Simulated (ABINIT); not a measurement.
A self-consistent single point of SnAu5 (R32, 6 atoms in the cell) with ABINIT

Method of the run: PBEsol, norm-conserving pseudopotentials (PseudoDojo nc-sr-04 PBEsol standard) (plane waves; ABINIT 10.0.3).

Input as run:

```
# SnAu5, PseudoDojo nc-sr-04 PBEsol standard
pp_dirpath "./"
pseudos "Sn.upf, Au.upf"
acell 3*1.0
rprim
         4.7719892149    2.7551092578    9.1925236004
        -4.7719892149    2.7551092578    9.1925236004
         0.0000000000   -5.5102185156    9.1925236004
natom 6
ntypat 2
znucl 50 79
typat 1 2 2 2 2 2
xcart
         0.0000000000    0.0000000000    0.0000000000
         0.0000000000   -0.0000000000   18.4810263396
         0.0000000000   -0.0000000000    9.0965444615
         1.5711058692   -2.7212351895   13.7887854005
         1.5711058692    2.7212351895   13.7887854005
        -3.1422117384    0.0000000000   13.7887854005
ecut 76 Ry
occopt 7
tsmear 0.00367493
nband 69
kptopt 1
ngkpt 5 5 5
nshiftk 1
shiftk 0 0 0
nstep 100
tolvrs 1.0e-12
prtwf 0
prtden 0
enunit 1
```

Log, with long lists cut:

```
 Symmetries : space group R3 2 (#155); Bravais hR (rhombohedral)

 -outvars: echo values of preprocessed input variables --------
            acell      1.0000000000E+00  1.0000000000E+00  1.0000000000E+00 Bohr
             ecut      3.80000000E+01 Hartree
           enunit           1
              ixc     -116133
         kptrlatt        5    0    0      0    5    0      0    0    5
          kptrlen      4.77198921E+01
            natom           6
            nband          69
            ngfft          60      60      60
             nkpt          19
            nstep         100
             nsym           6
           ntypat           2
           occopt           7
            rprim      4.7719892149E+00  2.7551092578E+00  9.1925236004E+00
                      -4.7719892149E+00  2.7551092578E+00  9.1925236004E+00
                       0.0000000000E+00 -5.5102185156E+00  9.1925236004E+00
          spgroup         155
           tolvrs      1.00000000E-12
           tsmear      3.67493000E-03 Hartree
            typat      1  2  2  2  2  2
             xred      0.0000000000E+00  0.0000000000E+00  0.0000000000E+00
                       6.7014700000E-01  6.7014700000E-01  6.7014700000E-01
                       3.2985300000E-01  3.2985300000E-01  3.2985300000E-01
                       5.0000000000E-01  1.7076500000E-01  8.2923500000E-01
                       8.2923500000E-01  5.0000000000E-01  1.7076500000E-01
                       1.7076500000E-01  8.2923500000E-01  5.0000000000E-01
            znucl       50.00000   79.00000

== DATASET  1 ==================================================================

 Real(R)+Recip(G) space primitive vectors, cartesian coordinates (Bohr,Bohr^-1):
 R(1)=  4.7719892  2.7551093  9.1925236  G(1)=  0.1047781  0.0604937  0.0362614
 R(2)= -4.7719892  2.7551093  9.1925236  G(2)= -0.1047781  0.0604937  0.0362614
 R(3)=  0.0000000 -5.5102185  9.1925236  G(3)=  0.0000000 -0.1209873  0.0362614
 Unit cell volume ucvol=  7.2514404E+02 bohr^3
 Angles (23,13,12)=  5.28788887E+01  5.28788887E+01  5.28788887E+01 degrees

 getcut: wavevector=  0.0000  0.0000  0.0000  ngfft=  60  60  60
         ecut(hartree)=     38.000   => boxcut(ratio)=   2.01747

12 -116133 3 -1 1630                          pspcod,pspxc,lmax,lloc,mmax
     nproj     2     2     2     2

12 -116133 3 -1 1340                          pspcod,pspxc,lmax,lloc,mmax
     nproj     2     2     2     1

   2.35531585E+04                                ecore*ucvol(ha*bohr**3)

_setup2: Arith. and geom. avg. npw (full set) are    8115.224    8115.217

--- !BeginCycle
solver: {iscf: 7, nstep: 100, nline: 4, wfoptalg: 0, }
tolerances: {tolvrs: 1.00E-12, }
...

     iter   Etot(hartree)      deltaE(h)  residm     vres2
 ETOT  1  -815.02538054176    -8.150E+02 1.725E-01 9.539E+02
 ETOT  2  -815.64234686913    -6.170E-01 2.088E-02 9.289E+02
 ETOT  3  -815.77909142003    -1.367E-01 4.619E-03 5.039E+00
 ETOT  4  -815.77960662646    -5.152E-04 6.726E-03 1.239E-01
 ETOT  5  -815.77962585997    -1.923E-05 4.216E-03 2.691E-03
 ETOT  6  -815.77962613695    -2.770E-07 2.595E-03 1.640E-04
 ETOT  7  -815.77962615104    -1.410E-08 1.207E-03 1.436E-05
 ETOT  8  -815.77962615217    -1.130E-09 7.281E-04 1.738E-06
 ETOT  9  -815.77962615235    -1.769E-10 8.078E-04 2.911E-08
 ETOT 10  -815.77962615235    -2.956E-12 4.355E-04 4.213E-10
 ETOT 11  -815.77962615234     1.069E-11 4.104E-04 7.164E-12
 ETOT 12  -815.77962615234    -3.752E-12 2.005E-04 8.933E-14

 At SCF step   12       vres2   =  8.93E-14 < tolvrs=  1.00E-12 =>converged.

 Cartesian components of stress tensor (hartree/bohr^3)
  sigma(1 1)= -5.36802858E-05  sigma(3 2)=  0.00000000E+00
  sigma(2 2)= -5.36802860E-05  sigma(3 1)=  0.00000000E+00
  sigma(3 3)=  1.31336311E-04  sigma(2 1)=  0.00000000E+00

 ----iterations are completed or convergence reached----

 reduced coordinates (array xred) for    6 atoms
       0.000000000000      0.000000000000      0.000000000000
       0.670146999998      0.670146999998      0.670146999998
       0.329853000002      0.329853000002      0.329853000002
       0.500000000000      0.170764999995      0.829235000005
       0.829235000005      0.500000000000      0.170764999995
       0.170764999995      0.829235000005      0.500000000000
 cartesian forces (eV/Angstrom) at end:
    1     -0.00000000000000    -0.00000000000000    -0.00000000000000
    2     -0.00000000000000    -0.00000000000000    -0.03109924815882
    3     -0.00000000000000     0.00000000000000     0.03109924815882
    4     -0.02514843317008     0.04355836398120    -0.00000000000000
    5     -0.02514843317008    -0.04355836398120    -0.00000000000000
    6      0.05029686634015     0.00000000000000     0.00000000000000
 frms,max,avg= 2.3001994E-02 5.0296866E-02   0.000E+00  0.000E+00  0.000E+00 e/A
 length scales=  1.000000000000  1.000000000000  1.000000000000 bohr
              =  0.529177208590  0.529177208590  0.529177208590 angstroms
 Fermi (or HOMO) energy (eV) =  11.28194   Average Vxc (eV)= -13.42745
 Eigenvalues (   eV  ) for nkpt=  19  k points:
 kpt#   1, nband= 69, wtk=  0.00800, kpt=  0.0000  0.0000  0.0000 (reduced coord)
 -94.71408  -94.70899  -94.57899  -94.57146  -94.57146  -46.07568  -46.07568  -46.03552
 -46.00551  -46.00551  -45.99006  -45.92316  -45.92018  -45.92018  -45.88380  -45.88380
 -45.87954  -45.85803  -45.78679  -45.78679  -10.40103  -10.38806  -10.38806  -10.38386
   [... 6 lines left out ...]
 prteigrs : prtvol=0 or 1, do not print more k-points.

--- !EnergyTerms
comment             : Components of total free energy in Hartree
kinetic             :  2.59579514407074E+02
hartree             :  1.50846411063970E+02
xc                  : -1.47543526073335E+02
Ewald energy        : -5.81002823029113E+02
psp_core            :  3.24806619894140E+01
local_psp           : -5.02983161712128E+02
non_local_psp       : -2.71563029442198E+01
internal            : -8.15779226298338E+02
'-kT*entropy'       : -3.99854006959608E-04
total_energy        : -8.15779626152345E+02
total_energy_eV     : -2.21984925523988E+04
band_energy         : -7.46220250389743E+01
...

-Cartesian components of stress tensor (GPa)         [Pressure= -2.3513E-01 GPa]
- sigma(1 1)= -1.57932827E+00  sigma(3 2)=  0.00000000E+00
- sigma(2 2)= -1.57932828E+00  sigma(3 1)=  0.00000000E+00
- sigma(3 3)=  3.86404703E+00  sigma(2 1)=  0.00000000E+00

 Calculation completed.
```

The run converged in 12 iterations.

The starting cell comes from a database of computed structures (which also holds hypothetical and non-ambient phases and stackings), without a prior relaxation at this level. Its lattice was rescaled by a random factor within 2.5 % of one.

Cost on one core of a shared machine: roughly 20 min.
